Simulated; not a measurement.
```xyz
24
Lattice="4.0559 0.0000 0.0000 -2.0279 3.5125 0.0000 0.0000 0.0000 39.9278" Properties=species:S:1:pos:R:3 pbc="T T T"
Ga     0.0000     0.0000     0.0043
As     0.0000     0.0000     2.5033
Ga     0.0000     4.6833     3.3363
As     0.0000     4.6833     5.8221
Ga     0.0000     2.3417     6.6533
As     0.0000     2.3417     9.1392
Ga     0.0000     0.0000     9.9759
As     0.0000     0.0000    12.4754
Ga     0.0000     2.3417    13.3136
As     0.0000     2.3417    15.8125
Ga     0.0000     0.0000    16.6455
As     0.0000     0.0000    19.1313
Ga     0.0000     4.6833    19.9625
As     0.0000     4.6833    22.4485
Ga     0.0000     2.3417    23.2851
As     0.0000     2.3417    25.7847
Ga     0.0000     4.6833    26.6228
As     0.0000     4.6833    29.1218
Ga     0.0000     2.3417    29.9548
As     0.0000     2.3417    32.4406
Ga     0.0000     0.0000    33.2718
As     0.0000     0.0000    35.7577
Ga     0.0000     4.6833    36.5944
As     0.0000     4.6833    39.0939
```

The numbers are results of PBE (plane waves to 420 eV, PAW), not measurements. No spin–orbit coupling; PBE gaps are too small against experiment. Its k-point mesh 12×12×2, Fermi–Dirac width 0.01 eV.

**Question.** Which polytype is this, and how does it compare with the cubic form?

**Answer.** GaAs 12R (hcch), stacking ACBABACBCBAC, hexagonality 50 %, space group R3m (a stacking that need not occur in nature); +5.8 meV/atom against 3C, layer spacing over a = 0.8204 (ideal 0.8165), PBE gap 0.16 eV.
